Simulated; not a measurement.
Start of a relaxation of (AlN)2/(ZnO)4 wurtzite (10-10) superlattice on GaN:

```
CELL_PARAMETERS angstrom
      3.21813     0.00000     0.00000
      0.00000     5.24372     0.00000
      0.00000     0.00000    16.80800
ATOMIC_POSITIONS crystal
  Al 0.00000 0.00000 0.00000
  N  0.00000 0.37600 0.00000
  Al 0.50000 0.50000 0.05236
  N  0.50000 0.87600 0.05236
  Al 0.50000 0.00000 0.15708
  N  0.50000 0.37600 0.15708
  Al 0.00000 0.50000 0.20944
  N  0.00000 0.87600 0.20944
  Zn 0.00000 0.00000 0.31896
  O  0.00000 0.37600 0.31896
  Zn 0.50000 0.50000 0.37611
  O  0.50000 0.87600 0.37611
  Zn 0.50000 0.00000 0.49042
  O  0.50000 0.37600 0.49042
  Zn 0.00000 0.50000 0.54757
  O  0.00000 0.87600 0.54757
  Zn 0.00000 0.00000 0.66187
  O  0.00000 0.37600 0.66187
  Zn 0.50000 0.50000 0.71903
  O  0.50000 0.87600 0.71903
  Zn 0.50000 0.00000 0.83333
  O  0.50000 0.37600 0.83333
  Zn 0.00000 0.50000 0.89049
  O  0.00000 0.87600 0.89049
```

All values below come from PBE (plane waves to 420 eV, PAW). No spin–orbit coupling. Its k-point mesh 7×5×2, Fermi–Dirac width 0.01 eV.

Held fixed: cell quantities a, b, angles; free forces relaxed under 0.02 eV/Å.

**Question.** What does it relax into, and how much energy is released?

**Answer.** The energy falls by 0.564 eV, and the end has space group Pmc2_1, which the start had and the run cannot lower.

```
CELL_PARAMETERS angstrom
      3.21813     0.00000     0.00000
      0.00000     5.24372     0.00000
      0.00000     0.00000    16.80092
ATOMIC_POSITIONS crystal
  Al 0.00000 0.98892 0.00065
  N  0.00000 0.35429 0.00569
  Al 0.50000 0.48272 0.05261
  N  0.50000 0.85749 0.04821
  Al 0.50000 0.98272 0.15684
  N  0.50000 0.35749 0.16123
  Al 0.00000 0.48892 0.20879
  N  0.00000 0.85429 0.20375
  Zn 0.00000 0.99033 0.31414
  O  0.00000 0.38852 0.31375
  Zn 0.50000 0.50787 0.37585
  O  0.50000 0.88921 0.37863
  Zn 0.50000 0.00784 0.49012
  O  0.50000 0.38978 0.48765
  Zn 0.00000 0.50909 0.54740
  O  0.00000 0.88994 0.54979
  Zn 0.00000 0.00909 0.66205
  O  0.00000 0.38994 0.65965
  Zn 0.50000 0.50784 0.71932
  O  0.50000 0.88978 0.72179
  Zn 0.50000 0.00787 0.83359
  O  0.50000 0.38921 0.83082
  Zn 0.00000 0.49033 0.89531
  O  0.00000 0.88852 0.89569
```
